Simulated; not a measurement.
An input (LDA/PAW, scalar-relativistic without spin-orbit coupling):

Input:
```yaml
crystal:
  lattice:
    - [0, 3.2174983923, 3.2174983923]
    - [3.2174983923, 0, 3.2174983923]
    - [3.2174983923, 3.2174983923, 0]
  atoms:
    - { symbol: Hg, position: [0, 0, 0] }
    - { symbol: Te, position: [0.25, 0.25, 0.25] }
basis: { ecutwfc: 420, ecutrho_ratio: 4, xc_grid: 2, fft_grid_basis: typed }
kpoints: { mp_grid: { grid: [9, 9, 9] } }
hamiltonian:
  xc: lda
  dispersion: none
  pseudopotentials: { kind: paw }
scf: { occupations: { method: fermi_dirac, width: 0.05 } }
relax: { f_tol: 0.01, max_steps: 60, cell: { stress_tol: 0.02, p_target: 0.9 } }
output: { forces: true, stress: true }
checkpoint: { write: state.ck, write_every: 1000 }
```

Question: Which symmetry and how many k-points will the program report, and about how many plane waves at Γ?

Answer: Space group F-43m (ITA 216) with 24 operations, k-points 35 of 729, and 1291 plane waves at Γ.

The mesh was chosen for an insulator and is coarse for the gapless case. Load acts through the strain it causes; cell and atoms are relaxed under it. Stability against distortions was not tested. All final runs are without spin polarisation. The input's cell is that of HgTe in the zinc blende structure (space group F-43m, No. 216) relaxed at zero pressure; the run then relaxes it under 0.9 GPa. The plane-wave count is that of the starting cell.
